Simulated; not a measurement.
**SiH3 on the 1x1 (100) surface of rock-salt MgO (cut with top plane Mg + O), one in a 2x2 cell, started at the site 'top Mg'**

Host crystal: rock-salt MgO, with a band gap (PBE, scalar-relativistic without spin-orbit coupling).

These are PBE (plane waves to 420 eV, PAW) values and carry that method's errors.

Model: 36-atom slab, 6.4 Å thick at the start under the adsorbate (thin: gaps and levels are the slab's own), 3x3x1 mesh, Fermi-Dirac 0.01 eV, dipole correction, 16 atoms held, the rest relaxed; held to the start's symmetry, so lower structures may exist; spin-polarised, ending with about 1.0 μB a cell; orders that need a larger cell were not tried, no spin-orbit, no U, no dispersion correction. At the end its Si lies about 3 Å from two Mg and two O, too far for a normal bond to any of them: the radical is only weakly held and keeps its unpaired electron. In PBE this state lies 0.08 eV over the lowest of the starts that converged ('bridge Mg-O (span 2.1 Å)').

| Property | Value |
|---|---|
| adsorption energy against SiH4(g) − ½ H2(g) | 1.44 eV |
| change of the step from the bottom to the top vacuum level, against the clean slab | 0.60 eV |
| energy released by relaxation | 0.33 eV |
| height of the binding atom over the mean of the host atoms within 0.3 Å of the top one | 2.619 Å |
| magnetic moment of the cell | 1.00 μB |
| nearest host atoms of the binding atom | Mg at 2.97 Å, O at 3.01 Å, O at 3.01 Å |
| largest move of a host atom | 0.03 Å |
| note | in the relaxation the adsorbate left its starting site by 1.4 Å |
| cost | about 19 core-minutes (a rough figure) |

A negative adsorption energy means that the adsorbate is more stable on the surface than in its reference.
